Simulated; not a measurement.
Cells marked so need not be the phases stable at ambient conditions, and some may be hypothetical.

 Where the default PAW files enter, the runs use the earlier of the program's two default sets.

By PBEsol, each system below comes out a metal.

Ballistic conductance counts the channels of both spins, as a mean over 0.1 eV about the Fermi level; spin-orbit coupling is left out.

A. ZnRh (Pm-3m, CsCl type, not sure to be the ambient phase, 2 atoms a cell, 13.4 Å³ an atom, -3 GPa at this level), current normal to (110)
B. TiNi (Pm-3m, CsCl type, not sure to be the ambient phase, 2 atoms a cell, 13.3 Å³ an atom, -3 GPa at this level), current normal to (110)
C. V (Im-3m, bcc (W type), 1 atom a cell, 13.3 Å³ an atom, -4 GPa at this level), current normal to (110)
D. Na (Im-3m, bcc (W type), 1 atom a cell, 37.3 Å³ an atom), current normal to (110)

Task: Order them by ballistic conductance per area (highest first) at the level PBEsol.

Result: C (2.1 × 10¹⁵ S/m²), B (1.4 × 10¹⁵ S/m²), A (0.99 × 10¹⁵ S/m²), D (0.52 × 10¹⁵ S/m²)
